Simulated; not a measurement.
A self-consistent single point of Ti₃SiC₂ (P6_3/mmc, 12 atoms in the cell) with the unnamed code.

Level of theory: BLYP, PAW files made with PBE (plane waves; the unnamed code).

```
CELL_PARAMETERS angstrom
      3.13275     0.00000     0.00000
     -1.56638     2.71304     0.00000
      0.00000     0.00000    18.05735
ATOMIC_POSITIONS crystal
  Ti 0.66667 0.33333 0.36492
  Ti 0.33333 0.66667 0.63508
  Ti 0.33333 0.66667 0.86492
  Ti 0.66667 0.33333 0.13508
  Ti 0.00000 0.00000 0.50000
  Ti 0.00000 0.00000 0.00000
  Si 0.00000 0.00000 0.75000
  Si 0.00000 0.00000 0.25000
  C  0.33333 0.66667 0.42751
  C  0.66667 0.33333 0.57249
  C  0.66667 0.33333 0.92751
  C  0.33333 0.66667 0.07249
```

Reference input (self-consistent single point, DFT, LDA (PW92), plane waves, PAW files made with PBE): kpoints.mp_grid.grid = 13 13 2; hamiltonian.xc = lda; hamiltonian.pseudopotentials = {kind: paw} (the program's default PAW files); scf.occupations.method = methfessel_paxton; scf.occupations.width = 0.05 eV. This run's input differs from it in these lines:

Unnamed-code input:
```diff
@@ -23,3 +23,3 @@
 hamiltonian:
-  xc: lda
+  xc: blyp
   pseudopotentials:
```

Output, abridged:

```
SCF iter   1: F=—  HF=-17336.010993 eV  |F-HF|=—  |Δ(HF+E_count)|=         —  Δρ=1.10e-1  dr2=2.73e1  ethr=3.10e-3  ⟨swp⟩=5.5  Hψ=8557  notcnv=0
all-band conjugate gradients solve this SCF's bands
preconditioner: auto → Resta (q_TF=auto, 2.523 Å⁻¹)
SCF iter   2: F=—  HF=-17330.844557 eV  |F-HF|=—  |Δ(HF+E_count)|=    5.17e0  S|Δr|=    0.00e0  Δρ=2.65e-2  dr2=1.53e0  ethr=3.10e-3  ⟨swp⟩=3.8  Hψ=5848  notcnv=0  defer=249
   [... lines left out ...]
SCF iter   8: F=—  HF=-17330.635704 eV  |F-HF|=—  |Δ(HF+E_count)|=   1.96e-4  S|Δr|=    0.00e0  Δρ=2.12e-5  dr2=1.02e-6  ethr=1.04e-8  ⟨swp⟩=2.7  Hψ=4247  notcnv=0  defer=255
SCF iter   9: F=—  HF=-17330.635704 eV  |F-HF|=—  |Δ(HF+E_count)|=   7.56e-8  S|Δr|=    0.00e0  Δρ=5.40e-6  dr2=1.07e-7  ethr=1.07e-9  ⟨swp⟩=2.0  Hψ=3101  notcnv=0  defer=255
SCF iter  10: F=-17330.635704 eV  HF=-17330.635704 eV  |F-HF|=1.05e-8  |Δ(HF+E_count)|=   9.54e-9  S|Δr|=    0.00e0  Δρ=1.44e-6  dr2=1.24e-8  ethr=1.04e-10  ⟨swp⟩=13.0  Hψ=10797  notcnv=0
SCF 1 converged in 10 iterations: F = -17330.635704 eV  dr2 = 1.24e-8
Stability not checked (fill_not_monotonic)
Free energy (F): -17330.635704 eV
Internal energy: -17330.633622 eV  (E = F + TS)
E sigma→0 (E₀):  -17330.635184 eV
Entropy (-TS):   -0.002082 eV (-0.173 meV/atom)
Fermi energy:    13.108396 eV
--- Forces (eV/Å), atoms counted from 1 ---
  atom   1  Ti     0.00000000     0.00000000     0.33880436
  atom   2  Ti    -0.00000000    -0.00000000    -0.33880436
  atom   3  Ti    -0.00000000    -0.00000000     0.33880436
  atom   4  Ti    -0.00000000     0.00000000    -0.33880436
   [... lines left out ...]
  atom  12  C      0.00000000    -0.00000000     0.16790475
--- Stress (GPa, compression-positive) ---
       -3.074633       0.000000       0.000000
        0.000000      -3.074633       0.000000
        0.000000       0.000000      -5.190749
  P = ⅓ Tr σ = -3.7800 GPa (-37.800 kbar)
  The stress holds the Pulay correction. Without it, at fixed plane waves, as pw.x and ABINIT print it: P = -3.9038 GPa
```

The run converged in 10 iterations. Against the reference run the pressure goes from -19.49 to -3.78 GPa and the largest force goes from 0.786 to 0.339 eV/Å.

The starting cell comes from a database of computed structures (which also holds hypothetical and non-ambient phases and stackings), without a prior relaxation at this level. Its lattice was rescaled by a random factor within 2.5 % of one. Spin polarisation is off. With a pressure of about -4 GPa the cell is away from its equilibrium volume at this level. The unnamed code's pressure includes its estimate of the finite-basis (Pulay) stress.
